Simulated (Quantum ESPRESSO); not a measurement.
# A self-consistent single point of a (100) slab of KBr (cut from a parent of space group no. 225; 4 atoms in the cell) with Quantum ESPRESSO

Method of the run: revPBE, PseudoDojo standard norm-conserving (PBE) pseudopotentials (plane waves; Quantum ESPRESSO).

This input was run:

```fortran
&CONTROL
  calculation = 'scf'
  prefix = 'kbr'
  outdir = './tmp'
  pseudo_dir = './'
  verbosity = 'high'
  tprnfor = .true.
  tstress = .true.
/
&SYSTEM
  ibrav = 6
  celldm(1) = 8.987715083
  celldm(3) = 3.63628220973
  nat = 4
  ntyp = 2
  ecutwfc = 75
  occupations = 'smearing'
  smearing = 'fd'
  degauss = 0.0036749
  input_dft = 'revpbe'
/
&ELECTRONS
  conv_thr = 1.0d-8
  mixing_beta = 0.2
/
ATOMIC_SPECIES
Br    79.9040  Br.upf
K     39.0983  K.upf
ATOMIC_POSITIONS {crystal}
Br    0.000000000    0.000000000    0.404753000
Br   -0.500000000    0.500000000    0.595247000
K     0.000000000    0.000000000    0.595247000
K    -0.500000000    0.500000000    0.404753000
K_POINTS {automatic}
7 7 1  0 0 0
```

Output (repeated stretches shortened):

```
     G-vector sticks info
     --------------------
     sticks:   dense  smooth     PW     G-vecs:    dense   smooth      PW
     Sum        1933    1933    517               231585   231585   33323

     bravais-lattice index     =            6
     lattice parameter (alat)  =       8.9877  a.u.
     unit-cell volume          =    2640.0094 (a.u.)^3
     number of atoms/cell      =            4
     number of atomic types    =            2
     number of electrons       =        32.00
     number of Kohn-Sham states=           20
     kinetic-energy cutoff     =      75.0000  Ry
     charge density cutoff     =     300.0000  Ry
     scf convergence threshold =      1.0E-08
     mixing beta               =       0.2000
     number of iterations used =            8  plain     mixing
     Exchange-correlation= REVPBE
                           (   1   4   4   4   0   0   0)

     crystal axes: (cart. coord. in units of alat)
               a(1) = (   1.000000   0.000000   0.000000 )
               a(2) = (   0.000000   1.000000   0.000000 )
               a(3) = (   0.000000   0.000000   3.636282 )

     reciprocal axes: (cart. coord. in units 2 pi/alat)
               b(1) = (  1.000000  0.000000  0.000000 )
               b(2) = (  0.000000  1.000000  0.000000 )
               b(3) = (  0.000000  0.000000  0.275006 )

     ./Br.upf
     Pseudo is Norm-conserving + core correction, Zval =  7.0
     Using radial grid of 1098 points,  6 beta functions with:

     ./K.upf
     Pseudo is Norm-conserving + core correction, Zval =  9.0
     Using radial grid of 2222 points,  6 beta functions with:

     atomic species   valence    mass     pseudopotential
     Br                7.00    79.90400     Br( 1.00)
     K                 9.00    39.09830     K ( 1.00)

     16 Sym. Ops., with inversion, found ( 8 have fractional translation)

     point group D_4h(4/mmm)
     there are 10 classes
   Cartesian axes

     site n.     atom                  positions (alat units)
         1        Br     tau(   1) = (   0.0000000   0.0000000   1.4717961  )
         2        Br     tau(   2) = (  -0.5000000   0.5000000   2.1644861  )
         3        K      tau(   3) = (   0.0000000   0.0000000   2.1644861  )
         4        K      tau(   4) = (  -0.5000000   0.5000000   1.4717961  )

   Crystallographic axes

     site n.     atom                  positions (cryst. coord.)
         1        Br     tau(   1) = (  0.0000000  0.0000000  0.4047530  )
         2        Br     tau(   2) = ( -0.5000000  0.5000000  0.5952470  )
         3        K      tau(   3) = (  0.0000000  0.0000000  0.5952470  )
         4        K      tau(   4) = ( -0.5000000  0.5000000  0.4047530  )

     number of k points=    10  Fermi-Dirac smearing, width (Ry)=  0.0037
                       cart. coord. in units 2pi/alat
        k(    1) = (   0.0000000   0.0000000   0.0000000), wk =   0.0408163
        k(    2) = (   0.0000000   0.1428571   0.0000000), wk =   0.1632653
        k(    3) = (   0.0000000   0.2857143   0.0000000), wk =   0.1632653
   [... 7 lines left out ...]

     Dense  grid:   231585 G-vectors     FFT dimensions: (  50,  50, 192)

     Initial potential from superposition of free atoms

     starting charge      31.9615, renormalised to      32.0000

     negative rho (up, down):  5.635E-05 0.000E+00

     Self-consistent Calculation

     iteration #  1     ecut=    75.00 Ry     beta= 0.20
     Davidson diagonalization with overlap

---- Real-time Memory Report at c_bands before calling an iterative solver
           252 MiB given to the printing process from OS
           228 MiB allocation reported by mallinfo(arena+hblkhd)
------------------
     ethr =  1.00E-02,  avg # of iterations =  8.2

     Threshold (ethr) on eigenvalues was too large:
     Diagonalizing with lowered threshold

     Davidson diagonalization with overlap

---- Real-time Memory Report at c_bands before calling an iterative solver
           291 MiB given to the printing process from OS
           250 MiB allocation reported by mallinfo(arena+hblkhd)
------------------
     ethr =  5.50E-04,  avg # of iterations =  2.9

     negative rho (up, down):  4.405E-05 0.000E+00

     total energy              =    -183.80491495 Ry
     estimated scf accuracy    <       0.17253792 Ry

     iteration #  2     ecut=    75.00 Ry     beta= 0.20
     Davidson diagonalization with overlap

---- Real-time Memory Report at c_bands before calling an iterative solver
           325 MiB given to the printing process from OS
           306 MiB allocation reported by mallinfo(arena+hblkhd)
------------------
     ethr =  5.39E-04,  avg # of iterations =  2.3

     negative rho (up, down):  1.840E-05 0.000E+00

     total energy              =    -183.78069920 Ry
     estimated scf accuracy    <       0.06939754 Ry

     iteration #  3     ecut=    75.00 Ry     beta= 0.20
     Davidson diagonalization with overlap

---- Real-time Memory Report at c_bands before calling an iterative solver
           332 MiB given to the printing process from OS
           313 MiB allocation reported by mallinfo(arena+hblkhd)
------------------
     ethr =  2.17E-04,  avg # of iterations =  6.2

     negative rho (up, down):  3.357E-06 0.000E+00

     total energy              =    -183.79554161 Ry
     estimated scf accuracy    <       0.00626433 Ry

   [... 8 blocks of this kind left out ...]

     iteration # 12     ecut=    75.00 Ry     beta= 0.20
     Davidson diagonalization with overlap

---- Real-time Memory Report at c_bands before calling an iterative solver
           380 MiB given to the printing process from OS
           362 MiB allocation reported by mallinfo(arena+hblkhd)
------------------
     ethr =  6.11E-11,  avg # of iterations =  4.1

     total energy              =    -183.79712145 Ry
     estimated scf accuracy    <       0.00000001 Ry

     iteration # 13     ecut=    75.00 Ry     beta= 0.20
     Davidson diagonalization with overlap

---- Real-time Memory Report at c_bands before calling an iterative solver
           380 MiB given to the printing process from OS
           362 MiB allocation reported by mallinfo(arena+hblkhd)
------------------
     ethr =  3.13E-11,  avg # of iterations =  2.0

     End of self-consistent calculation

          k = 0.0000 0.0000 0.0000 ( 29051 PWs)   bands (ev):

   -31.3864 -31.3836 -15.3206 -15.2748 -14.8453 -14.8385 -14.8385 -14.8237
   -14.8237 -14.8106  -3.6475  -3.2959  -3.2959  -3.2947  -3.1521  -3.1521
     1.2640   1.8943   2.6143   3.1997

     occupation numbers
     1.0000   1.0000   1.0000   1.0000   1.0000   1.0000   1.0000   1.0000
     1.0000   1.0000   1.0000   1.0000   1.0000   1.0000   1.0000   1.0000
     0.0000   0.0000   0.0000   0.0000

          k = 0.0000 0.1429 0.0000 ( 29013 PWs)   bands (ev):

   -31.3861 -31.3835 -15.3611 -15.3244 -14.8789 -14.8608 -14.8362 -14.8228
   -14.7399 -14.7356  -3.6447  -3.4831  -3.3154  -3.2862  -3.2427  -3.1875
     1.4932   2.0314   2.7923   3.4259

     occupation numbers
     1.0000   1.0000   1.0000   1.0000   1.0000   1.0000   1.0000   1.0000
     1.0000   1.0000   1.0000   1.0000   1.0000   1.0000   1.0000   1.0000
     0.0000   0.0000   0.0000   0.0000

   [... 8 blocks of this kind left out ...]

     the Fermi energy is     0.0486 ev

!    total energy              =    -183.79712145 Ry
     estimated scf accuracy    <          3.2E-10 Ry
     smearing contrib. (-TS)   =      -0.00000000 Ry
     internal energy E=F+TS    =    -183.79712145 Ry

     The total energy is F=E-TS. E is the sum of the following terms:
     one-electron contribution =    -433.61359387 Ry
     hartree contribution      =     221.13352631 Ry
     xc contribution           =     -46.64874967 Ry
     ewald contribution        =      75.33169577 Ry

     convergence has been achieved in  13 iterations

     Forces acting on atoms (cartesian axes, Ry/au):

     atom    1 type  1   force =     0.00000000    0.00000000   -0.00612101
     atom    2 type  1   force =     0.00000000    0.00000000    0.00612101
     atom    3 type  2   force =     0.00000000    0.00000000    0.00016558
     atom    4 type  2   force =     0.00000000    0.00000000   -0.00016558

     Total force =     0.008660     Total SCF correction =     0.000048

          total   stress  (Ry/bohr**3)                   (kbar)     P=        1.07
   0.00000345   0.00000000   0.00000000            0.51        0.00        0.00
   0.00000000   0.00000345   0.00000000            0.00        0.51        0.00
   0.00000000   0.00000000   0.00001490            0.00        0.00        2.19

   JOB DONE.
```

The run converged in 13 iterations.

The starting cell comes from a database of computed structures (which also holds hypothetical and non-ambient phases and stackings), without a prior relaxation at this level. The slab is cut from that crystal, and its faces are unrelaxed. Its lattice was rescaled in the plane by a random factor within 2.5 % of one. Spin polarisation is off, as fits a closed-shell ionic salt; a gap of a slab can lie between surface states.

Cost on one core of a shared machine: roughly 2 min.
